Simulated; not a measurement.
The reference is La₃Ni₂O₇ (space group I4/mmm, No. 139; a = 3.8430 Å, c = 20.3309 Å; non-magnetic; the bilayer nickelate's tetragonal structure, known from high pressure, here relaxed at zero pressure, where the real bulk compound is orthorhombic). Axes: x, y, z lie along a, b, c of the conventional cell.

(Cell as relaxed with PBE.)

Levels (PAW): PBE (420 eV, spin-orbit coupling left out); PBEsol (420 eV, scalar-relativistic without spin-orbit coupling).

Each level relaxes its own structure.

| base | PBE | PBEsol |
|---|---|---|
| volume per atom | 12.51 Å³ | 11.99 Å³ |
| lattice parameter a | 3.843 Å | 3.792 Å |
| band gap | zero | zero |

One thing is altered: tensile biaxial strain of 1.25 % in the plane normal to [001], as in epitaxy on a mismatched substrate; the out-of-plane cell vector and the atoms relax.

```json
[
 {"quantity": "pressure (mean of the normal stresses, compression positive)", "PBE": "-2.0 GPa", "PBEsol": "-2.3 GPa"},
 {"quantity": "shortest interatomic distance", "PBE": "1.946 Å", "PBEsol": "1.920 Å"}
]
```

PBE's pressure lies 0.3 GPa above PBEsol's; PBE's shortest interatomic distance lies 0.026 Å above PBEsol's (1.3 %). Neither level is exact; PBEsol is the comparison here, not a measurement.

Without a gap, meshes like the base's 12×12×12 leave anisotropic stresses uncertain by several tenths of a GPa, and small strain energies with them. Stability against distortions was not tested. Seeded moments were not kept for the base. No Hubbard U is applied and the magnetic state is the run's own (La3Ni2O7 not spin-polarised; La3Ni2O7 non-magnetic); small cells can't hold the antiferromagnetic order that many such compounds have, so gaps and moments can be off. All final runs are without spin polarisation. An odd electron count without spin: La3Ni2O7.
